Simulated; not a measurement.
# SiH3 on the 1x1 (100) surface of monoclinic HfO2 (cut with top plane 2 O), one in a 1x1 cell, started at the site 'hollow O-O-O'

Host crystal: monoclinic HfO2, with a band gap (PBE, scalar-relativistic without spin-orbit coupling).

Level of theory: r2SCAN, at the PBE geometry and the start's symmetry (plane waves to 500 eV, PAW).

Slab: 28 atoms, 9.3 Å thick at the start under the adsorbate (thin: gaps and levels are the slab's own); k 4x4x1, smearing 0.01 eV, dipole-corrected; single point; no symmetry held, on the structure that PBE left; spin-polarised, no spin-orbit, no U, no dispersion correction. The starting moment vanished. The program's check for a lower electronic state was not made. At the end it is bonded to O. In PBE it is, or lies within 0.03 eV of, the lowest of the starts that converged; the order may differ at this level.

- adsorption energy against SiH4(g) − ½ H2(g) at the same level: 0.32 eV
- gap of the slab: none (an odd number of electrons without a moment leaves a band half filled, so the covered slab is a metal in this state)
- highest filled level on the k-mesh, in the partly filled band, below the top vacuum level: 2.79 eV
- change of the step from the bottom to the top vacuum level, against the clean slab: -1.10 eV
- height of the binding atom over the mean of the host atoms within 0.3 Å of the top one: 1.681 Å
- magnetic moment of the cell: 0.00 μB
- nearest host atoms of the binding atom: O at 1.68 Å, O at 3.04 Å, Hf at 3.42 Å
- caution: the clean host was not checked against rearrangement in a larger or rattled cell
- note: in the relaxation the adsorbate left its starting site by 2.5 Å
- cost: very roughly 8 core-minutes

A negative adsorption energy means that the adsorbate is more stable on the surface than in its reference.
